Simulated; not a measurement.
PbTe: response to strain

Start from PbTe in the rock salt structure (space group Fm-3m, No. 225).

```
PbTe
1.0
    0.00000     3.22104     3.22104
    3.22104     0.00000     3.22104
    3.22104     3.22104     0.00000
Te Pb
1 1
Direct
  0.50000   0.50000   0.50000
  0.00000   0.00000   0.00000
```

Cartesian axes are those of the cell as printed.

Strains are applied to the cell and any free atomic positions relax; under biaxial strain the out-of-plane vector relaxes too.

Calculations: PBEsol (plane waves to 420 eV, PAW, no spin-orbit coupling).

```json
[
 {"biaxial strain, plane normal [111], relaxed out of plane (%)": "-2.5", "band gap (eV)": "0.18"},
 {"biaxial strain, plane normal [111], relaxed out of plane (%)": "-2.08", "band gap (eV)": "0.27"},
 {"biaxial strain, plane normal [111], relaxed out of plane (%)": "-1.67", "band gap (eV)": "?"},
 {"biaxial strain, plane normal [111], relaxed out of plane (%)": "-1.25", "band gap (eV)": "0.43"},
 {"biaxial strain, plane normal [111], relaxed out of plane (%)": "-0.83", "band gap (eV)": "0.51"},
 {"biaxial strain, plane normal [111], relaxed out of plane (%)": "-0.42", "band gap (eV)": "0.58"},
 {"biaxial strain, plane normal [111], relaxed out of plane (%)": "0", "band gap (eV)": "0.65"}
]
```

Task: Fit E_g = E₀ + Dε (ε in %) to the rows shown and predict the withheld row.

Result: Least squares on the printed values gives E₀ = 0.66 eV, D = 188 meV per % of strain (largest residual 0.01 eV); this predicts 0.34 eV, and the run gives 0.35 eV, in agreement.

Spin-orbit coupling, missing from the scalar runs, can matter with Pb and Te. No phonon test of stability was made. A zero or small gap of PbTe under biaxial strain −2.50 %, plane normal [111], relaxed out of plane and PbTe under biaxial strain −2.08 %, plane normal [111], relaxed out of plane can be the functional's error rather than a property of the material.

The program is a first-principles code.
